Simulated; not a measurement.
Base system: TlBiS₂ (space group R-3m, No. 166; a = 4.1572 Å, c = 22.3342 Å (hexagonal axes)). Axes: x lies along a and z along c of the hexagonal cell.

Computed with PBE/PAW, no spin-orbit coupling.

Strains are applied to the cell and any free atomic positions relax.

One change was made to it. Results:

The shortest interatomic distance goes up by 0.0063 Å (2.866 Å → 2.873 Å); the hole mass goes from 0.25 mₑ along c, 0.23 mₑ across (at Γ) to 0.30 mₑ along z, 0.27 mₑ across (at Γ); the energy grows by 1.6 meV/atom; the band gap grows by 0.12 eV to 0.62 eV.

Task: Name the change that was made.
A) uniaxial strain ε_zz = +1.80 %
B) uniaxial strain ε_zz = +2.40 %
C) uniaxial strain ε_zz = +0.60 %

Result: A, uniaxial strain ε_zz = +1.80 %. For comparison, the energy relative to the base in the other runs: uniaxial strain ε_zz = +0.60 % gives +0.2 meV/atom; uniaxial strain ε_zz = +2.40 % gives +2.8 meV/atom.

With Bi and Tl present, leaving out spin-orbit coupling can change the band edges. Effective masses come from finite differences of ±0.01 Å⁻¹. Stability against distortions was not tested.
